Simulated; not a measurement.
An input for Mg-slab alone, frozen as in the stack:

Input:
```yaml
crystal:
  lattice:
    - [3.153981838, 0.0, 0.0]
    - [-1.576990919, 2.731428395, 0.0]
    - [0.0, 0.0, 31.7]
  atoms:
    - { symbol: Mg, position: [0.333333333, 0.666666667, 0.473772693] }
    - { symbol: Mg, position: [0.666666667, 0.333333333, 0.558045419] }
    - { symbol: Mg, position: [0.333333333, 0.666666667, 0.64141044] }
    - { symbol: Mg, position: [0.666666667, 0.333333333, 0.725551878] }
  symmetry: { detect: true }
basis:
  ecutwfc: 420
  ecutrho_ratio: 4
  xc_grid: 2
kpoints:
  mp_grid: { grid: [15, 15, 1] }
hamiltonian:
  xc: pbe
  dispersion: none
  pseudopotentials: { kind: paw }
scf:
  n_extra_bands: 14
  occupations: { method: fermi_dirac, width: 0.05 }
output:
  forces: true
  eigenvalues: true
efield:
  axis: 3
  dipole_correction: true
```

These are PBE (plane waves to 420 eV, PAW) values and carry that method's errors. Spin–orbit coupling is left out. Its k-point mesh 15×15×1, Fermi–Dirac width 0.05 eV. A dipole correction is on.

Q: What does the end of the output print (band table and long remarks left out, numbers rounded to eight decimals)?

A: 
```
SCF converged after 6 iterations
Free energy (F): -7694.632494 eV
Harris-Foulkes:  -7694.632494 eV  (|F-HF|=7.36e-9)
Internal energy: -7694.618878 eV  (E = F + TS)
E sigma→0 (E₀):  -7694.625686 eV
Entropy (-TS):   -0.013616 eV (-3.404 meV/atom)
Fermi energy:    -0.560167 eV
Dipole field:    D = -0.000017 V/Å  (p = -0.000026 e·Å, saw-weighted, corrected)
Work function:   Φ+ = 3.7639 eV   Φ− = 3.7634 eV
Levels:          The Fermi level and band energies are counted from a zero that moves with the ramp; work functions are not
--- Per-component energies (eV) ---
  E_band       = -1678.025057
  E_kinetic    = 298.028825
  E_local      = -46674.936905  (includes V_loc(G=0)·N_el)
  E_nonlocal   = 383.028321
  E_hartree    = 22287.332511
  E_xc         = -112.470559
  E_vxc        = -145.028457  (∫ρ·V_xc dr)
  E_paw        = -1170.415409  (= ΣΔE_a)
  E_vpaw       = -113.781871  (= ΣTr[D̂ρ^β])
  E_aug_tail   = -0.000013  (compensation charges beyond the density's cutoff)
  E_efield     = 0.000000  (sawtooth field / dipole correction)
  E_vefield    = 0.000001  (∫n·V_field dr)
  E_ewald      = 17294.814350
  E_smearing   = -0.013616  (= −TS)
  E_closure    = 0.000000  (closes the sum)
  Σ components = -7694.632494   (vs F -7694.632494, Δ=0.00e0)
--- Forces (eV/Å), atoms counted from 1 ---
  atom   1  Mg     0.00000000    0.00000000     0.02122095
  atom   2  Mg    0.00000000     0.00000000     0.00282687
  atom   3  Mg     0.00000000    0.00000000    -0.00757164
  atom   4  Mg    0.00000000     0.00000000    -0.01647752
  max |Σ_I F_I| component: 1.34e-6 eV/Å
```

Cost: very roughly 13 core-seconds.
